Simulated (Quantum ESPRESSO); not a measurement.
# Quantum ESPRESSO run on AuAl2 (P1, 3 atoms in the cell): self-consistent single point

Method of the run: LDA (PZ), GBRV 1.5 ultrasoft (LDA) pseudopotentials (plane waves; Quantum ESPRESSO).

The input file:

```fortran
&control
 calculation = 'scf',
 prefix = 'aual2',
 outdir = './out',
 pseudo_dir = './',
 tprnfor = .true.,
 tstress = .true.,
/
&system
 ibrav = 0,
 nat = 3,
 ntyp = 2,
 ecutwfc = 40,
 ecutrho = 320,
 occupations = 'smearing',
 smearing = 'gauss',
 degauss = 0.0073499,
/
&electrons
 conv_thr = 1.0d-9,
/
ATOMIC_SPECIES
Al    26.9815  al_lda_v1.uspp.F.UPF
Au   196.9666  au_lda_v1.uspp.F.UPF
ATOMIC_POSITIONS alat
Al    0.342828702    0.368472637    0.364611126
Al    1.056379347    1.051762647    1.045513237
Au    0.015005513   -0.006021014    0.004089906
K_POINTS automatic
9 9 9  1 1 1
CELL_PARAMETERS angstrom
   0.000000000     3.000000000     3.000000000
   3.000000000     0.000000000     3.000000000
   3.000000000     3.000000000     0.000000000
```

Output, abridged:

```
     G-vector sticks info
     --------------------
     sticks:   dense  smooth     PW     G-vecs:    dense   smooth      PW
     Sum        1417     703    223                35149    12387    2229

     bravais-lattice index     =            0
     lattice parameter (alat)  =       8.0174  a.u.
     unit-cell volume          =     364.4101 (a.u.)^3
     number of atoms/cell      =            3
     number of atomic types    =            2
     number of electrons       =        17.00
     number of Kohn-Sham states=           13
     kinetic-energy cutoff     =      40.0000  Ry
     charge density cutoff     =     320.0000  Ry
     scf convergence threshold =      1.0E-09
     mixing beta               =       0.7000
     number of iterations used =            8  plain     mixing
     Exchange-correlation= SLA  PZ   NOGX NOGC
                           (   1   1   0   0   0   0   0)

     crystal axes: (cart. coord. in units of alat)
               a(1) = (   0.000000   0.707107   0.707107 )
               a(2) = (   0.707107   0.000000   0.707107 )
               a(3) = (   0.707107   0.707107   0.000000 )

     reciprocal axes: (cart. coord. in units 2 pi/alat)
               b(1) = ( -0.707107  0.707107  0.707107 )
               b(2) = (  0.707107 -0.707107  0.707107 )
               b(3) = (  0.707107  0.707107 -0.707107 )

     ./al_lda_v1.uspp.F.UPF
     Pseudo is Ultrasoft + core correction, Zval =  3.0
     Using radial grid of  893 points,  3 beta functions with:
     Q(r) pseudized with  8 coefficients,  rinner =    0.900   0.900   0.900
                                                       0.900   0.900

     ./au_lda_v1.uspp.F.UPF
     Pseudo is Ultrasoft + core correction, Zval = 11.0
     Using radial grid of  985 points,  7 beta functions with:
     Q(r) pseudized with  6 coefficients,  rinner =    1.900   1.900   1.900
                                                       1.900   1.900   1.900
                                                       1.900

     atomic species   valence    mass     pseudopotential
     Al                3.00    26.98150     Al( 1.00)
     Au               11.00   196.96660     Au( 1.00)

     No symmetry found

   Cartesian axes

     site n.     atom                  positions (alat units)
         1        Al     tau(   1) = (   0.3428287   0.3684726   0.3646111  )
         2        Al     tau(   2) = (   1.0563793   1.0517626   1.0455132  )
         3        Au     tau(   3) = (   0.0150055  -0.0060210   0.0040899  )

     number of k points=  1460  Gaussian smearing, width (Ry)=  0.0073

     Number of k-points >= 100: set verbosity='high' to print them.

     Dense  grid:    35149 G-vectors     FFT dimensions: (  45,  45,  45)

     Smooth grid:    12387 G-vectors     FFT dimensions: (  36,  36,  36)

     Initial potential from superposition of free atoms

     starting charge      16.9955, renormalised to      17.0000

     Self-consistent Calculation

     iteration #  1     ecut=    40.00 Ry     beta= 0.70
     Davidson diagonalization with overlap
     ethr =  1.00E-02,  avg # of iterations =  3.7

     total energy              =    -128.10015003 Ry
     estimated scf accuracy    <       0.38390836 Ry

     iteration #  2     ecut=    40.00 Ry     beta= 0.70
     Davidson diagonalization with overlap
     ethr =  2.26E-03,  avg # of iterations =  3.0

     total energy              =    -128.19955983 Ry
     estimated scf accuracy    <       0.62877459 Ry

     iteration #  3     ecut=    40.00 Ry     beta= 0.70
     Davidson diagonalization with overlap
     ethr =  2.26E-03,  avg # of iterations =  2.0

     total energy              =    -128.30260141 Ry
     estimated scf accuracy    <       0.00542176 Ry

   [... 6 blocks of this kind left out ...]

     iteration # 10     ecut=    40.00 Ry     beta= 0.70
     Davidson diagonalization with overlap
     ethr =  1.15E-11,  avg # of iterations =  5.0

     total energy              =    -128.30739960 Ry
     estimated scf accuracy    <          1.5E-09 Ry

     iteration # 11     ecut=    40.00 Ry     beta= 0.70
     Davidson diagonalization with overlap
     ethr =  8.55E-12,  avg # of iterations =  2.0

     End of self-consistent calculation

     Number of k-points >= 100: set verbosity='high' to print the bands.

     the Fermi energy is     9.3619 ev

!    total energy              =    -128.30739960 Ry
     estimated scf accuracy    <          7.0E-10 Ry
     smearing contrib. (-TS)   =      -0.00029541 Ry
     internal energy E=F+TS    =    -128.30710419 Ry

     The total energy is F=E-TS. E is the sum of the following terms:
     one-electron contribution =      -9.23631812 Ry
     hartree contribution      =      18.68743176 Ry
     xc contribution           =     -70.54178663 Ry
     ewald contribution        =     -67.21643120 Ry

     convergence has been achieved in  11 iterations

     Forces acting on atoms (cartesian axes, Ry/au):

     atom    1 type  1   force =     0.02026326   -0.02135404   -0.01640439
     atom    2 type  1   force =     0.01026808    0.00373459    0.01816358
     atom    3 type  2   force =    -0.03053134    0.01761946   -0.00175919

     Total force =     0.053204     Total SCF correction =     0.000040

          total   stress  (Ry/bohr**3)                   (kbar)     P=      -17.20
  -0.00014112  -0.00015807  -0.00011102          -20.76      -23.25      -16.33
  -0.00015807  -0.00010761   0.00004145          -23.25      -15.83        6.10
  -0.00011102   0.00004145  -0.00010197          -16.33        6.10      -15.00

   JOB DONE.
```

The run converged in 11 iterations.

The starting cell has typed, rounded lattice constants, without a prior relaxation at this level. Its atoms were displaced at random from the sites of space group no. 225.

Cost on one core of a shared machine: roughly 6 min.
